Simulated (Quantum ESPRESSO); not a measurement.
How a calculation on ZrSiO4 (I4_1/amd, 12 atoms in the cell) responds to its settings

```
ZrSiO4
1.0
   -3.29966     3.29966     2.98837
    3.29966    -3.29966     2.98837
    3.29966     3.29966    -2.98837
Zr Si O
2 2 8
Direct
  0.00000   0.00000   0.00000
  0.75000   0.25000   0.50000
  0.50000   0.50000   0.00000
  0.25000   0.75000   0.50000
  0.13668   0.32070   0.81598
  0.07070   0.75472   0.68402
  0.50472   0.32070   0.18402
  0.07070   0.38668   0.31598
  0.61332   0.92930   0.68402
  0.67930   0.86332   0.18402
  0.24528   0.92930   0.31598
  0.67930   0.49528   0.81598
```

Base run A: PBE, PseudoDojo standard norm-conserving (PBE) pseudopotentials (Quantum ESPRESSO), self-consistent single point.

Its settings: ecutwfc = 85 Ry; occupations = fixed; potentials = {Zr: Zr.upf, Si: Si.upf, O: O.upf}; K_POINTS = automatic 3 3 3 0 0 0; nbnd = 46; conv_thr = 1e-09 Ry.

The starting cell comes from a database of computed structures (which also holds hypothetical and non-ambient phases and stackings), without a prior relaxation at this level. Its lattice was rescaled by a random factor within 2.5 % of one. In the base run, with a pressure of about 7 GPa the cell is away from its equilibrium volume at this level.

ΔF is the free energy per atom less that of run A. 

Runs:
- B: lattice scaled by 0.97
- C: lattice scaled by 0.97; ecutwfc: 85 Ry → 51 Ry
- D: lattice scaled by 0.985
- E: lattice scaled by 0.985; ecutwfc: 85 Ry → 51 Ry
- F: lattice scaled by 1.015
- G: lattice scaled by 1.015; ecutwfc: 85 Ry → 51 Ry
- H: lattice scaled by 1.03
- I: lattice scaled by 1.03; ecutwfc: 85 Ry → 51 Ry
- J: ecutwfc: 85 Ry → 51 Ry

```
run  ΔF (meV/atom)  pressure (GPa)  largest force (eV/Å)  gap on the mesh (eV)
---  -------------  --------------  --------------------  --------------------
A             0.00            6.88                 0.350                 4.827
B            117.1           34.75                 1.282                 5.307
C            481.0            4.45                 1.262                 5.313
D             38.9           19.48                 0.788                 5.066
E            404.5           -9.53                 0.786                 5.057
F             -4.8           -3.46                 0.082                 4.589
G            357.4          -29.54                 0.059                 4.584
H             20.1          -11.88                 0.404                 4.352
I            381.4          -36.86                 0.378                 4.351
J            365.1          -20.76                 0.365                 4.818
```

Run D against A: The free energy rises by 38.9 meV/atom, the pressure goes from 6.88 to 19.48 GPa, the largest force goes from 0.350 to 0.788 eV/Å and the gap on the mesh goes from 4.827 to 5.066 eV.

Run C against A: The free energy goes up by 481 meV/atom, the pressure goes from 6.88 to 4.45 GPa, the largest force goes from 0.350 to 1.262 eV/Å and the gap on the mesh goes from 4.827 to 5.313 eV. The lower pressure is no effect of the compression, which by itself raises it to 34.75 GPa (run B). At 51 Ry the basis is too small, and the Pulay stress makes the pressures of runs C, E, G, I and J far too low. Most of the rise in energy also comes from the cutoff (run J).

Run F against A: The free energy falls by 4.8 meV/atom, the pressure goes from 6.88 to -3.46 GPa, the largest force goes from 0.350 to 0.082 eV/Å and the gap on the mesh goes from 4.827 to 4.589 eV.
